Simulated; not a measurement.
**AgI: pressure series**

The reference is AgI in the rock salt structure (space group Fm-3m, No. 225; a model cell, its experimental status unchecked).

```yaml
crystal:
  lattice:
    - [0.00000, 3.01558, 3.01558]
    - [3.01558, 0.00000, 3.01558]
    - [3.01558, 3.01558, 0.00000]
  atoms:
    - { symbol: Ag, position: [0.50000, 0.50000, 0.50000] }
    - { symbol: I, position: [0.00000, 0.00000, 0.00000] }
```

Cell and atoms are relaxed at each pressure.

Levels (PAW): PBE-D3(BJ) (420 eV, no SOC); HSE06 (420 eV, no spin-orbit coupling); PBE+SOC (420 eV, noncollinear with spin-orbit coupling).

Band gaps by level, all at the geometries relaxed with PBE-D3(BJ):

| case | PBE-D3(BJ) | HSE06 | PBE+SOC |
|---|---|---|---|
| base | 0.55 eV | 1.68 eV | 0.31 eV |
| pressure −2 GPa | 0.70 eV | 1.84 eV | 0.45 eV |
| pressure 0.3 GPa | 0.54 eV | 1.66 eV | 0.29 eV |
| pressure 0.7 GPa | 0.51 eV | 1.63 eV | 0.27 eV |
| pressure 1.5 GPa | 0.46 eV | 1.58 eV | 0.22 eV |
| pressure 5 GPa | 0.29 eV | 1.37 eV | zero |
| pressure 7.5 GPa | 0.19 eV | 1.25 eV | zero |
| pressure 10 GPa | 0.09 eV | 1.15 eV | zero |

Single points use the geometry relaxed with PBE-D3(BJ). HSE06 gaps are upper bounds (no full band path). The mesh was chosen for an insulator and is coarse for the gapless case. Differences between runs with and without spin-orbit coupling are approximate. With I present, leaving out spin-orbit coupling can change the band edges. Load acts through the strain it causes; cell and atoms are relaxed under it. Whether these cells are dynamically stable was not tested. Competing high-pressure phases were not computed. The base started in Pnma and relaxed to Fm-3m at this level. Gaps under 0.05 eV, about the width of the smearing, are given as zero. This is not the structure that AgI has at room temperature and ambient pressure. The zero or small gap of AgI under pressure 5 GPa, AgI under pressure 7.5 GPa, AgI under pressure 10 GPa and AgI under pressure 0.3 GPa can change with the level of theory.
